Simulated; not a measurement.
The structure below was relaxed with PBEsol, PAW, 420 eV (no spin-orbit coupling), earlier PAW set.

```xyz
4
Lattice="2.9728 0.0000 0.0000 -1.4864 2.5745 0.0000 0.0000 0.0000 6.0041" Properties=species:S:1:pos:R:3 pbc="T T T"
Ti     1.4864     0.8582     5.8224
Ti     0.0000     1.7163     2.8204
O      1.4864     0.8582     3.9353
O      0.0000     1.7163     0.9333
```

Find the space group and the Wyckoff positions.

Space group P6₃mc (No. 186); a = b = 2.9728 Å, c = 6.0041 Å, α = β = 90.00°, γ = 120.00°

```csv
atom,site,symmetry,x,y,z
Ti,2b,3m.,0.3333,0.6667,0.4698
O,2b,3m.,0.3333,0.6667,0.1554
```

Whether these cells are dynamically stable was not tested. The final runs are not spin-polarised. The cell was made from ZnO by this change: Zn → Ti; the result is a hypothetical phase, not in the database extracts checked. TiO changed shape or symmetry markedly on relaxing and may have left the parent's structure type.
